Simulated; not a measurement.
**AlB2-type YB2**

These are PBE (plane waves, PAW) values and carry that method's errors.

Numerical settings: plane-wave cutoff 500 eV, scalar-relativistic PAW data made under PBE.

Cell (relaxed at this level):

```xyz
3
Lattice="3.2955 0.0000 0.0000 -1.6478 2.8540 0.0000 0.0000 0.0000 3.8584" Properties=species:S:1:pos:R:3 pbc="T T T"
Y      0.0000     0.0000     0.0000
B      0.0000     1.9027     1.9292
B      1.6478     0.9513     1.9292
```

```json
{
 "volume_per_atom": "12.10 Å³/atom",
 "equilibrium_lattice_constant_a": "3.296 Å",
 "c axis length": "3.858 Å"
}
```

Static lattice: no zero-point or thermal effects.

Cost on a shared machine: very roughly 24 core-seconds.
